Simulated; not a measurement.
Wurtzite ZnTe (metastable phase) was calculated with revPBE (plane waves, PAW).

Settings: plane-wave cutoff 520 eV, 12×12×6 k mesh (along the axes of the cell as run), Fermi–Dirac smearing 0.01 eV, scalar-relativistic PAW data made under PBE.

On both sides of the equilibrium volume: at 29.802 Å³/atom the pressure is 0.83 GPa and the direct gap at Γ 1.160 eV; at 31.018 Å³/atom they are -0.73 GPa and 0.982 eV. The fitted bulk modulus is 39.0 GPa.

**Question.** Work out the volume deformation potential of this gap and its pressure coefficient, in two ways.

**Answer.** a_V = dE_g/d ln V = (0.982 − 1.160)/ln(31.018/29.802) = -4.45 eV. Since dP = −B d ln V, dE_g/dP = −a_V/B = 114 meV/GPa. Straight from the pressures: (1.160 − 0.982)/(0.83 − (-0.73)) = 114 meV/GPa. At this level and over this range the gap at Γ widens under pressure.

Spin–orbit coupling is not included; with these elements it can move the gap by several tenths of an eV or more.

Note: the cell is over a tenth larger than the published one: the level's own overestimate first of all, though another phase or state, or a fault of the published cell, is possible; the bulk modulus comes from volumes at which shape and atoms were relaxed.
